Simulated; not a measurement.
Carrier properties of MgO under load (space group I4/mmm)

Consider the following.

```
MgO
1.0
    0.00000     2.15120     2.08146
    2.15120     0.00000     2.08146
    2.15120     2.15120     0.00000
Mg O
1 1
Direct
  0.00000   0.00000   0.00000
  0.50000   0.50000   0.50000
```

All values below come from PBE, rigid bands (plane waves, PAW, scalar-relativistic). Condition of this run: biaxial stress in (001) of -6 GPa (compression positive) (the target of the relaxation). Geometry: cell and atoms relaxed with PBEsol, then loaded as said.

- band gap = 4.42 eV
- electron conductivity mass (300 K, dilute) = 0.34 (x), 0.34 (y), 0.36 (z) mₑ
- hole conductivity mass (300 K, dilute) = 2.2 (x), 2.2 (y), 2.1 (z) mₑ
- effective density of states N_c (300 K) = 5.1e18 cm⁻³
- effective density of states N_v (300 K) = 1.9e20 cm⁻³
- density-of-states mass, electrons = 0.34 mₑ
- density-of-states mass, holes = 3.8 mₑ
- Seebeck coefficient, n-type 1e19 cm⁻³, 300 K = -170 μV/K
- best n-type power factor at 300 K for τ = 10 fs (best axis; densities from 1e16 to 1e21 cm⁻³ tried, whether or not they can be reached) = 2.4 μW/(cm·K²) at 3e19 cm⁻³
- Seebeck coefficient, p-type 1e19 cm⁻³, 300 K = 476 μV/K

Rigid bands; masses and Seebeck coefficients take one relaxation time τ for all states and one kind of carrier; polarons and phonon drag are left out. Spin-orbit coupling is left out. Geometry: cell and atoms relaxed with PBEsol.
